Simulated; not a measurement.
CdSe under load (space group I-4m2), the program with r2SCAN with spin-orbit coupling, rigid bands. Condition of this run: biaxial stress xx = yy = 2 GPa (compression positive) (the target of the relaxation). Band gap 0.84 eV, N_c = 7.97e17 cm⁻³ and N_v = 6.95e18 cm⁻³ at 300 K, conductivity masses along x (a = (0.00, 2.94, 3.24) Å; b = (2.94, 0.00, 3.24) Å; c = (2.94, 2.94, 0.00) Å) of 0.0990 mₑ (electrons) and 0.407 mₑ (holes). Take k_BT = 0.02585 eV.

Question: Find the intrinsic carrier density and the intrinsic Fermi level.

Answer: n_i = √(N_c N_v) exp(−E_g/2k_BT) = 2.35e18 × exp(−16.25) = 2.1e11 cm⁻³. The level lies (k_BT/2) ln(N_v/N_c) = 28 meV from mid-gap (positive towards the conduction band). Each 0.1 eV added to the gap lowers n_i by a factor of 6.9.

Question: A film of it is 5 nm thick, with its normal along the direction named. Estimate the confinement energies in an infinite well.

Answer: ħ²π²/(2m t²) = 0.376 eV·nm²/(m/mₑ × t²) gives 152 meV for electrons and 37.0 meV for holes, so the gap would widen to about 1.03 eV. Finite barriers and nonparabolic bands lower this, and with several valleys or bands the heaviest mass along the normal sets the lowest level, not this average.

Question: What thermal injection velocity √(2k_BT/πm) limits a ballistic channel along the direction named?

Answer: 1.71e7 cm/s for electrons and 8.43e6 cm/s for holes, a ratio of √(m_h/m_e) = 2.03, for dilute carriers.

Rigid bands with the computed gap; masses take one relaxation time for all states.
